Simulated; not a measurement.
## PbF2, pressure series

The reference is PbF2 in the fluorite structure (space group Fm-3m, No. 225).

```cif
data_F8Pb4
_chemical_formula_sum 'Pb4 F8'
_space_group_name_H-M_alt 'Fm-3m'
_space_group_IT_number 225
_space_group_name_Hall '-F 4 2 3'
_cell_length_a 6.00075
_cell_length_b 6.00075
_cell_length_c 6.00075
_cell_angle_alpha 90.000
_cell_angle_beta 90.000
_cell_angle_gamma 90.000
loop_
_atom_site_label
_atom_site_type_symbol
_atom_site_symmetry_multiplicity
_atom_site_Wyckoff_symbol
_atom_site_fract_x
_atom_site_fract_y
_atom_site_fract_z
_atom_site_occupancy
Pb1 Pb 4 a 0.00000 0.00000 0.00000 1
F1 F 8 c 0.25000 0.25000 0.25000 1
```
(The calculation used a cell of 3 atoms; values per cell refer to that cell.)

Cell and atoms are relaxed at each pressure.

Levels (PAW): PBE (420 eV, without spin-orbit coupling); r2SCAN (500 eV, no SOC).

The base cell above is that of PBE; each level relaxes its own structures.

```csv
case,"shortest interatomic distance, PBE","shortest interatomic distance, r2SCAN"
pressure −2 GPa,2.627 Å,___
pressure −1 GPa,2.612 Å,2.575 Å
pressure 1.8 GPa,2.577 Å,2.545 Å
pressure 4.2 GPa,2.551 Å,2.523 Å
pressure 9 GPa,2.509 Å,___
pressure 18 GPa,2.449 Å,___
pressure 30 GPa,2.391 Å,2.377 Å
pressure 45 GPa,2.337 Å,2.326 Å
pressure 60 GPa,2.295 Å,___
```

Problem. Complete the table.

Solution. 
- pressure −2 GPa, shortest interatomic distance, r2SCAN: 2.588 Å
- pressure 9 GPa, shortest interatomic distance, r2SCAN: 2.485 Å
- pressure 18 GPa, shortest interatomic distance, r2SCAN: 2.431 Å
- pressure 60 GPa, shortest interatomic distance, r2SCAN: 2.286 Å

PBE lies above r2SCAN in every row, by 0.009 Å to 0.039 Å. They put the cases in the same order.

Load acts through the strain it causes; cell and atoms are relaxed under it. No phonon test of stability was made. No other phases were tried under pressure.
